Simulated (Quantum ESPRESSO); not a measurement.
**σyy against uniaxial strain in fcc Au (space group 225): C12 (Quantum ESPRESSO, PBE)**

```xyz
1
Lattice="0.0000 2.0772 2.0772 2.0460 0.0000 2.0772 2.0460 2.0772 0.0000" Properties=species:S:1:pos:R:3 pbc="T T T"
Au     0.0000     0.0000     0.0000
```

Level of theory: PBE, GBRV 1.5 ultrasoft (PBE) pseudopotentials (plane waves; Quantum ESPRESSO). Settings: ecutwfc = 52 Ry; ecutrho = 416 Ry; occupations = smearing; smearing = fd; degauss = 0.0036749 Ry; potentials = {Au: au_pbe_v1.uspp.F.UPF}; K_POINTS = automatic 36 36 36 0 0 0; conv_thr = 1e-10 Ry. The cell above is the first row's. The rows stretch one cube axis (x) by the strain ε and hold the other two. Stress is positive in tension. In all rows the k mesh is held.

```csv
ε (%),σyy (GPa)
-1.5,-2.08
-1.0,-1.34
-0.5,-0.63
0.0,0.05
0.5,0.70
1.0,1.32
1.5,1.92
2.0,?
```

Taking a parabola for σyy over the 7 complete rows: Least squares gives σyy = 0.049 + 1.3321·ε - 0.0576·ε². Residuals (row less fit): -0.001, 0.001, 0.001, 0.001, -0.001, -0.003, 0.002; standard error 0.002 (degrees of freedom: 4). The slope at ε = 0, 1.3321 GPa per cent, gives C12 ≈ 100 × 1.3321 = 133 GPa, for the static lattice.

Predict the withheld σyy at ε = 2.0 from the fit, and compare with the calculation.

σyy = 0.049 + 1.3321 × 2.0 - 0.0576 × 2.0² = 2.483 GPa. The calculation gives 2.49 GPa, 0.007 GPa above the prediction (0.2 % of the range of σyy in the table). The row lies outside the fitted rows, so this is an extrapolation.

Carrying the step between the two nearest rows on in a straight line would have given 2.52, off by 0.03; series whose last step already gives the withheld value aren't shown. The reference cell has the volume at which an earlier scan in this program and functional put its minimum by a fit. The unstrained cell stands at a pressure of -0.05 GPa, and the constants belong to that pressure. Spin-orbit coupling is off. Without a gap such slopes are sensitive to mesh and smearing. Cutoffs and mesh are single choices, not tested for convergence of this quantity. Series with a scatter that would blur these digits, or in which a gap closes, are not shown. Strain series were run only where this level's volume lies within 10 % of a first guess from the measured size.
